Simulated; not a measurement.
Starting geometry of a relaxation of a model of amorphous Hf18O35N, as a machine-learned potential (CHGNet) left it. It is a model cell: composition and starting density were chosen by hand, and all elements were melted together. Formal charges leave 1 hole over.

```
Hf18NO35
1.0
    8.86787     0.00000     0.00000
    0.00000     8.86787     0.00000
    0.00000     0.00000     8.86787
Hf O N
18 35 1
Direct
  0.96465   0.52582   0.54624
  0.11789   0.51300   0.93518
  0.09538   0.25642   0.19554
  0.32785   0.09160   0.92669
  0.74496   0.19275   0.46412
  0.30753   0.28466   0.59573
  0.67492   0.74953   0.45477
  0.83203   0.75713   0.82248
  0.76798   0.47493   0.22347
  0.07123   0.91342   0.59272
  0.39270   0.70400   0.70001
  0.31254   0.54026   0.32385
  0.96023   0.18194   0.78087
  0.38665   0.99260   0.34727
  0.63043   0.30976   0.88882
  0.71916   0.03237   0.13009
  0.48666   0.71800   0.05477
  0.04470   0.79940   0.21451
  0.17025   0.72786   0.67563
  0.74848   0.27774   0.69200
  0.92966   0.33873   0.37387
  0.34536   0.58529   0.89487
  0.37833   0.50659   0.55886
  0.23382   0.43523   0.13128
  0.47479   0.15621   0.48323
  0.03037   0.71326   0.00262
  0.95420   0.42728   0.09577
  0.53941   0.13675   0.00397
  0.26946   0.09363   0.15248
  0.54100   0.60207   0.26573
  0.88964   0.76047   0.57317
  0.28534   0.73061   0.18310
  0.44335   0.81441   0.48876
  0.42162   0.27168   0.79475
  0.95365   0.01018   0.17344
  0.39214   0.87493   0.88040
  0.93246   0.09895   0.55697
  0.80981   0.17996   0.95591
  0.94979   0.94933   0.80090
  0.12332   0.23910   0.94465
  0.69857   0.82679   0.99444
  0.64205   0.50053   0.01110
  0.10621   0.61856   0.38892
  0.63267   0.72565   0.69565
  0.23415   0.31201   0.37754
  0.09679   0.36702   0.67330
  0.51873   0.90950   0.18774
  0.69020   0.25264   0.24429
  0.92255   0.55005   0.78633
  0.20789   0.08020   0.69730
  0.84306   0.70015   0.26635
  0.74667   0.51809   0.46595
  0.16607   0.93013   0.38855
  0.70910   0.97579   0.37973
```

Computed with PBE, scalar-relativistic without spin-orbit coupling (plane waves to 420 eV, PAW). Sampling: the zone centre alone; Fermi-Dirac width 0.02 eV; collinear spin, started from a total moment of 1 μB (at the end a net moment of 1.0 μB). The cell is held.

Bonds are counted up to Hf-Hf 3.34 Å, Hf-O 2.60 Å, Hf-N 2.71 Å, O-O 1.58 Å, O-N 1.64 Å, N-N 1.70 Å. Two cations that share two anions don't count as bonded, nor two that share one unless they lie closer than Hf-Hf 3.25 Å.

**Question.** What does the relaxation do?

**Answer.** The energy falls by 5 meV/atom in 9 steps, and the largest force component goes from 1.00 to 0.015 eV/Å. Self-consistency was reached. Stress components of up to 6.7 GPa stay. Mean coordination at one set of cut-offs (metal atoms count anions alone where O, N, F or Cl are present): Hf 6.22 to 6.22, O 3.11 to 3.11, N 3.00 to 3.00. A later run seeded with moments kept them.

**Question.** Which 12 atoms move most, and how (Å, apart from the cell's own change and a common shift)?

**Answer.** 
| atom | dx | dy | dz |
|---|---|---|---|
| N54 | 0.10 | -0.02 | 0.04 |
| O47 | 0.07 | 0.01 | 0.08 |
| O46 | -0.01 | -0.05 | -0.09 |
| Hf14 | -0.08 | -0.02 | -0.04 |
| O19 | -0.03 | -0.02 | 0.08 |
| O42 | 0.03 | 0.08 | -0.01 |
| O32 | 0.02 | 0.06 | 0.04 |
| O53 | -0.06 | 0.03 | 0.02 |
| O51 | -0.01 | 0.02 | -0.06 |
| O45 | 0.05 | -0.04 | -0.04 |
| Hf7 | -0.04 | -0.05 | -0.01 |
| O25 | 0.02 | -0.05 | -0.03 |
